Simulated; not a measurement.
Surface: beta-cristobalite SiO2(111) with single silanols, 2x2 cell, lowest Si atoms H-capped and held; cell 10.3 x 10.3 Å at 60°; in-plane lattice constant set by hand; about 7 Å thick over its heavy atoms, 24 atoms held. The numbers are results of PBE-D3(BJ) (plane waves to 420 eV, PAW), not measurements. k mesh 1 x 1 x 1. The slab states were run without spin polarisation. Slab thickness, cell and mesh are as stated and are not converged limits. All energies are electronic energies at 0 K, without vibrations. Relaxed states are local minima reached from one prepared geometry each.

One SiH4 a cell is brought to beta-cristobalite SiO2(111) with single silanols. Relaxed result near the molecule:

```csv
atom,x (Å),y (Å),z (Å)
O(29),5.965,5.178,7.477
O(48),4.853,8.611,9.184
H(49),4.746,9.353,9.796
O(50),7.732,4.206,9.221
H(51),6.986,3.835,9.714
O(52),2.515,4.072,9.195
H(53),2.523,4.792,9.847
Si(a0),4.533,6.292,11.286
H(a1),5.575,5.902,10.298
H(a2),4.880,7.575,11.960
H(a3),3.205,6.441,10.610
H(a4),4.408,5.221,12.322
```

What is the adsorption energy against the free SiH4 and the slab before, and how much of it is dispersion?

-0.23 eV (negative: bound); the D3 term gives -0.19 eV of it. Its closest contact to the surface is H(a3) to H(53) at 1.94 Å.

The cristobalite slab is an idealised model of a hydroxylated silica surface, not a relaxed bulk phase.
